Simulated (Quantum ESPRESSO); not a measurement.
# What a tighter setting buys: K_POINTS, TiAl (P1, 2 atoms in the cell)

```
TiAl
1.0
    2.81075     0.00000     0.00000
    0.00000     2.81075     0.00000
    0.00000     0.00000     4.06642
Ti Al
1 1
Cartesian
  1.45286   1.44449   2.06969
 -0.04748  -0.03912  -0.03648
```

Level of theory: LDA (PZ), GBRV 1.5 ultrasoft (LDA) pseudopotentials (plane waves; Quantum ESPRESSO).

Base settings: ecutwfc = 50 Ry; ecutrho = 400 Ry; occupations = smearing; smearing = cold; degauss = 0.0073499 Ry; potentials = {Ti: ti_lda_v1.4.uspp.F.UPF, Al: al_lda_v1.uspp.F.UPF}; K_POINTS = automatic 12 12 8 0 0 0; conv_thr = 1e-10 Ry; mixing_beta = 0.7.

Misses are taken against the tightest run, automatic 18 18 13 0 0 0, which need not be fully converged itself. The energy is the free energy per atom.

The count of work is k-points × plane waves × bands × iterations; it is no time, and leaves out set-up, grids and terms that scale otherwise. Core times come from one kind of shared machine and are given to one figure; runs under 30 s give none.

The starting cell comes from a database of computed structures (which also holds hypothetical and non-ambient phases and stackings), without a prior relaxation at this level. Its atoms were displaced at random from the sites of space group no. 123. Spin polarisation is off. In the base run, with a pressure of about -5 GPa the cell is away from its equilibrium volume at this level.

The runs (K_POINTS): automatic 1 1 1 0 0 0 | automatic 2 2 2 0 0 0 | automatic 3 3 2 0 0 0 | automatic 4 4 3 0 0 0 | automatic 5 5 3 0 0 0 | automatic 5 5 4 0 0 0 | automatic 7 7 5 0 0 0 | automatic 8 8 6 0 0 0 | automatic 9 9 7 0 0 0 | automatic 11 11 8 0 0 0 | automatic 12 12 8 0 0 0 | automatic 13 13 9 0 0 0 | automatic 15 15 11 0 0 0 | automatic 18 18 13 0 0 0.

**Question.** Which is the coarsest setting among those run that, with all tighter ones, holds the energy within 1 meV/atom of the reference, and what does it save?

**Answer.** automatic 11 11 8 0 0 0, off by 0.86 meV/atom; it needs 0.23 of the reference's count of work and about 0.2 of the reference's time.

**Question.** Which is the coarsest setting among those run that, with all tighter ones, holds the energy within 0.5 meV/atom of the reference, and what does it save?

**Answer.** automatic 15 15 11 0 0 0, off by 0.17 meV/atom; its saving against the reference is no more than about a factor of 2 in the count of work.

**Question.** What does the step from automatic 2 2 2 0 0 0 to automatic 5 5 4 0 0 0 buy?

**Answer.** It takes the miss in the energy from 220 to 30 meV/atom, for 5.1 times the count of work.

```
K_POINTS                  energy less reference (meV/atom)  pressure less reference (GPa)  largest difference in the force on any atom (eV/Å)  count of work / reference  core time / reference (rough)
------------------------  --------------------------------  -----------------------------  --------------------------------------------------  -------------------------  -----------------------------
automatic 1 1 1 0 0 0                             -1600.61                          -1.03                                               0.586                     0.0013                              –
automatic 2 2 2 0 0 0                              -217.11                          -2.51                                               0.821                     0.0052                              –
automatic 3 3 2 0 0 0                                 9.21                          -1.53                                               0.046                     0.0055                              –
automatic 4 4 3 0 0 0                                40.61                           0.08                                               0.050                      0.012                              –
automatic 5 5 3 0 0 0                                32.23                           0.37                                               0.021                      0.018                              –
automatic 5 5 4 0 0 0                                29.71                           0.16                                               0.039                      0.026                              –
automatic 7 7 5 0 0 0                                 3.72                           0.09                                               0.016                      0.053                              –
automatic 8 8 6 0 0 0                                 3.04                          -0.01                                               0.005                      0.093                              –
automatic 9 9 7 0 0 0                                 2.15                           0.08                                               0.015                       0.13                            0.1
automatic 11 11 8 0 0 0                              -0.86                           0.00                                               0.017                       0.23                            0.2
automatic 12 12 8 0 0 0                              -0.66                          -0.02                                               0.010                       0.28                            0.2
automatic 13 13 9 0 0 0                               0.75                          -0.01                                               0.008                       0.36                            0.3
automatic 15 15 11 0 0 0                             -0.17                          -0.03                                               0.008                       0.58                            0.5
automatic 18 18 13 0 0 0                              0.00                           0.00                                               0.000                        1.0                              1
```

Left out of this page: 1 run of the series outside the window shown, repeating another row's setting, or not comparable.
